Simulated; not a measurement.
## A computed series for Ca: pressure series

The parent structure is Ca in the fcc (Cu type) structure (space group Fm-3m, No. 225).

```yaml
crystal:
  lattice:
    - [0.00000, 2.72759, 2.72759]
    - [2.72759, 0.00000, 2.72759]
    - [2.72759, 2.72759, 0.00000]
  atoms:
    - { symbol: Ca, position: [0.00000, 0.00000, 0.00000] }
```

Cell and atoms are relaxed at each pressure.

The values are results of PBEsol (PAW, scalar-relativistic without spin-orbit coupling), not measurements.

Notes on the quantities. enthalpy: H = E + PV relative to the base's energy.

```tsv
case	enthalpy	shortest interatomic distance
base	–	7.289 bohr
pressure −2 GPa	-0.54 eV/atom	7.636 bohr
pressure −1 GPa	-0.26 eV/atom	7.440 bohr
pressure 0.3 GPa	+0.08 eV/atom	7.250 bohr
pressure 0.7 GPa	+0.17 eV/atom	7.200 bohr
pressure 1.5 GPa	+0.37 eV/atom	7.109 bohr
pressure 3 GPa	+0.71 eV/atom	6.965 bohr
pressure 5 GPa	+1.13 eV/atom	6.807 bohr
pressure 7.5 GPa	+1.63 eV/atom	6.650 bohr
```

Load acts through the strain it causes; cell and atoms are relaxed under it. No phonon test of stability was made. No other phases were tried under pressure.
